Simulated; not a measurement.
The parent structure is PbSe in the rock salt structure (space group Fm-3m, No. 225; a = 6.1016 Å). Axes: x, y, z lie along the cube axes.

Method: PBEsol, PAW, cutoff 420 eV, spin-orbit coupling left out.

Strains are applied to the cell and any free atomic positions relax; under biaxial strain the out-of-plane vector relaxes too.

One change was made to it. Results:

```tsv
quantity	base	after
volume per atom	28.39 Å³	27.36 Å³
band gap	0.17 eV	zero
pressure (mean of the normal stresses, compression positive)	0.0 GPa	2.2 GPa
```

Problem. Name the change that was made.
(A) biaxial strain −2.00 %, plane normal [001], relaxed out of plane
(B) biaxial strain +2.50 %, plane normal [001], relaxed out of plane
(C) biaxial strain −1.00 %, plane normal [001], relaxed out of plane

Solution. A, biaxial strain −2.00 %, plane normal [001], relaxed out of plane. For comparison, the band gap in the other runs: biaxial strain −1.00 %, plane normal [001], relaxed out of plane gives 0.10 eV; biaxial strain +2.50 %, plane normal [001], relaxed out of plane gives 0.29 eV.

Spin-orbit coupling, missing from the scalar runs, can matter with Pb. No phonon test of stability was made. All final runs are without spin polarisation. Gaps under 0.05 eV, about the width of the smearing, are given as zero. The zero or small gap of PbSe can change with the level of theory.
